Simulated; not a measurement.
# CrPdO2 with two functionals, biaxial strain −0.81 %, plane normal [001], relaxed out of plane

Start from CrPdO2 (space group R-3m, No. 166; a = 2.968 Å, c = 18.140 Å (hexagonal axes); ferromagnetic; a model cell, its experimental status unchecked; relaxed with 0.1 eV smearing). Axes: x lies along a and z along c of the hexagonal cell.

(Cell as relaxed with PBE.)

Levels (PAW): PBE (420 eV, no spin-orbit coupling); PBEsol (420 eV, no spin-orbit coupling).

Each level relaxes its own structure.

| base | PBE | PBEsol |
|---|---|---|
| volume per atom | 11.53 Å³ | 11.01 Å³ |
| lattice parameter a | 296.8 pm | 291.6 pm |
| band gap | zero | zero |
| largest site moment | 2.31 μB | 2.24 μB |

The change: compressive biaxial strain of 0.81 % in the plane normal to [001], as in epitaxy on a mismatched substrate; the out-of-plane cell vector and the atoms relax.

| quantity | PBE | PBEsol |
|---|---|---|
| pressure (mean of the normal stresses, compression positive) | 1.5 GPa | [?] |
| out-of-plane strain | +0.46 % | [?] |
| largest site moment | 2.29 μB | [?] |

Problem. Given the PBE results, estimate those of PBEsol.

Solution. 
- pressure (mean of the normal stresses, compression positive), PBEsol: 1.6 GPa
- out-of-plane strain, PBEsol: +0.49 %
- largest site moment, PBEsol: 2.22 μB

PBE's out-of-plane strain lies 0.03 % below PBEsol's; PBE's largest site moment lies 0.07 μB above PBEsol's. Neither level is exact; PBEsol is the comparison here, not a measurement.

Whether these cells are dynamically stable was not tested. No Hubbard U is applied and the magnetic state is the run's own (CrPdO2 ferromagnetic); other magnetic orders, which need larger cells, were not tried and can change the gap.
